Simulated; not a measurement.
The work function (top / bottom face where they differ) in a series of structures.

Cell A: a slab of NbAs (I4₁md) cut along (001), 8 atoms, square cell of 3.47 Å (12.1 Å²), symmetry Pmm2, 9.7 Å thick under 16 Å of vacuum, in-plane vectors held at the crystal's; planes from bottom to top: (As | Nb) × 4; all atoms within 0.5 Å of the crystal's sites, so no reconstruction; the host is a cell from a database of computed structures that this text hasn't matched to a measured one; spin state with PBE: net moment 1.4 μB a cell, k-point mesh 9×9×1.
```
NbAs
1.0
    3.47305     0.00000     0.00000
    0.00000     3.47305     0.00000
    0.00000     0.00000    25.78619
Nb As
4 4
Direct
  0.50000   0.50000   0.68416
  0.50000   0.00000   0.34777
  0.00000   0.00000   0.46296
  0.00000   0.50000   0.57735
  0.00000   0.00000   0.65507
  0.00000   0.50000   0.30882
  0.50000   0.50000   0.42451
  0.50000   0.00000   0.53936
```

Cell B: a slab of NbAs (I4₁md) cut along (001), 8 atoms, square cell of 3.47 Å (12.1 Å²), symmetry Pmm2, 10.7 Å thick under 16 Å of vacuum, in-plane vectors held at the crystal's; planes from bottom to top: (Nb | As) × 4; all atoms within 0.5 Å of the crystal's sites, so no reconstruction; the host is a cell from a database of computed structures that this text hasn't matched to a measured one; spin state with PBE: run without spin, k-point mesh 9×9×1.
```xyz
8
Lattice="3.4731 0.0000 0.0000 0.0000 3.4731 0.0000 0.0000 0.0000 26.7869" Properties=species:S:1:pos:R:3 pbc="T T T"
Nb     1.7365     1.7365    16.8366
Nb     1.7365     0.0000     8.1045
Nb     0.0000     0.0000    10.9355
Nb     0.0000     1.7365    13.8534
As     0.0000     0.0000    15.8299
As     0.0000     1.7365    18.7585
As     1.7365     1.7365     9.9323
As     1.7365     0.0000    12.8967
```

All numbers come from an electronic-structure code, plane waves with PAW, the program's default PAW set, cutoff 420 eV, 500 eV for r2SCAN. The structures are at rest with PBE, within the held lattices; other levels are single points on them. Neutral cells; Fermi-Dirac smearing of at most 0.05 eV in the solids, energies taken to zero width. The lattices are those relaxed with PBE, so at other levels the solids can be strained, which adds to the spread. The structures are the rest points that the relaxations reached, not proven lowest. No search over spin orders was made beyond those shown. Values are for these cell sizes. Spin-orbit coupling is left out. A dispersion term ran beside these levels; it doesn't touch the electrons. Cell A has a net moment of 1.6 μB with r2SCAN and 1.4 μB with PBE. Vacuum level less Fermi level; the slabs are metallic.

Problem. Give the work function (top / bottom face where they differ) (eV) at the level r2SCAN, cell by cell.

Solution. 
```csv
system,r2SCAN
A,3.70 / 5.44
B,5.52 / 3.64
```

With r2SCAN the top face's value of B exceeds that of A by 1.82 eV.

Problem. And at the other levels?

Solution. 
```tsv
system	PBE
A	3.76 / 5.20
B	5.29 / 3.63
```

With PBE the top face's value of B exceeds that of A by 1.53 eV.
